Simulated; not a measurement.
**Elastic constant C12 of L1₀ (CuAu-type) CuAu at several levels of theory**

No measured value is used here.

Put these levels in order of the elastic constant C12 that they give for L1₀ (CuAu-type) CuAu, smallest first, with x and y along the a axes of the two-atom primitive tetragonal cell (not the four-atom, face-centred one): HSE06, LDA, PBE, r²SCAN.

HSE06 (109 GPa), PBE (128 GPa), r²SCAN (149 GPa), LDA (172 GPa)

Unless a cell is named, each level is at its own relaxed cell (LDA 13.78, PBE 15.00, r²SCAN 14.53, HSE06 14.80 Å³/atom).

Density-functional levels without +SOC have no spin–orbit coupling. HSE06: hybrids on metals are sensitive to the k mesh, and this run used 12×12×10 against 24×24×18 for the other levels, so its value is less certain. Each level is taken at its own relaxed cell. Cutoffs and k meshes differ between the levels. The program's density-functional and Hartree–Fock values are scalar-relativistic unless marked +SOC, with PAW data made under PBE.
